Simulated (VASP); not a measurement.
## InSb: stress against strain

InSb (zinc blende, F-43m, 35.218 Å³/atom and stress up to 0.03 GPa in the relaxed cell, cube axes along x, y and z) under an equal strain ε along x and y, with z held. r2SCAN in VASP (plane waves, PAW), 480 eV, 8×8×8 Γ-centred mesh, Methfessel-Paxton smearing 0.10 eV; ions are relaxed, or left where forces stay under 0.02 eV/Å, within the symmetry of each cell. Stress is positive for a compressed cell.

Here s stands for strain and y for stress xx.

| strain (%) | stress xx (GPa) |
|---|---|
| -3.00 | ? |
| -1.50 | 1.58 |
| -1.00 | 1.03 |
| -0.50 | 0.52 |
| 0.00 | 0.03 |
| 0.50 | -0.42 |
| 1.00 | -0.88 |
| 1.50 | -1.31 |

**Question.** Fit y against s with a straight line, and predict the withheld value at s = -3.00.

**Answer.** Means: s 0, y 0.079. About the means, the sum of products is -6.7150 and the sum of squares of s is 7.0000; the slope is their ratio. Least squares gives y = 0.079 - 0.9593·s. Residuals (row less fit): 0.062, -0.008, -0.039, -0.049, -0.019, 0.000, 0.050; standard error 0.046 (degrees of freedom: 5). The slope gives the elastic constants C11 + C12 = 96 ± 2 GPa (± standard error of the fit, which holds the terms cut off). At the withheld row, y = 0.079 - 0.9593 × (-3.0) = 2.957 GPa. The calculation gives 3.40 GPa, 0.443 GPa above the prediction (9.4 % of the range of y in the table). The row lies outside the fitted rows, so this is an extrapolation. From the scatter of the fitted rows alone, a prediction at this place has a standard error of 0.072 GPa, so the miss is 6.2 times that.

A polynomial of degree 2 through the 12 other runs of the series gives 3.36 there, so most of the miss is curvature that the fit leaves out. This level leaves no gap over 0.05 eV at strain 0.00, 0.50, 1.00 %. Spin-orbit coupling is left out, which can shift these values for the heavy elements here. Rows are the converged runs of the series near zero and its far end, less any whose ions stayed unrelaxed beside relaxed ones; series whose fitted rows scatter by over a few per cent of the range, as at a crossing or softening among them, aren't shown in this form. Most that stay on the fit to the last digits aren't either.
